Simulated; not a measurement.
## Step by step: formation energy of the neutral V_C + V_Si in SiC (4H, P6₃mc)

Consider the formation energy of the neutral V_C + V_Si in SiC (4H, P6₃mc). Reaction: 95 SiC (4H) → cell A.

A: a supercell of 192 sites of SiC (4H, P6₃mc) with one empty Si site amid 4 C; one empty C site amid 4 Si; the closest two of these centres are 1.9 Å apart; spin state with PBE: parallel moments, net moment 2.0 μB a cell.

Method: PAW, neutral cells at 0 K with nuclei at rest, on structures from PBE. The program runs with its default PAW set. Larger cells are relaxed from a start prepared with the learned potential CHGNet, on a coarser mesh till forces fall under 0.03 eV/Å, which some starts already meet. A dispersion term (D3(BJ), or D4 for r2SCAN) was computed beside these levels and is taken off wherever the name lacks it. Space groups of crystals are read within 0.01 Å. No search over spin orders was made beyond those shown. Mesh and cell size may move defect energies by 0.1 eV or more.

Total energies of the cells in eV, at zero smearing width. They compare only within one column; the weights balance every element.

```json
[
 {"cell": "A: SiC:V_C + V_Si", "atoms": "190", "weight": "+1", "PBE": "-84272.90004"},
 {"cell": "SiC (4H)", "atoms": "192", "weight": "−95/96", "PBE": "-85167.49238"}
]
```

PBE: (-84272.90004) − 95/96 × (-85167.49238) = 7.431 eV.
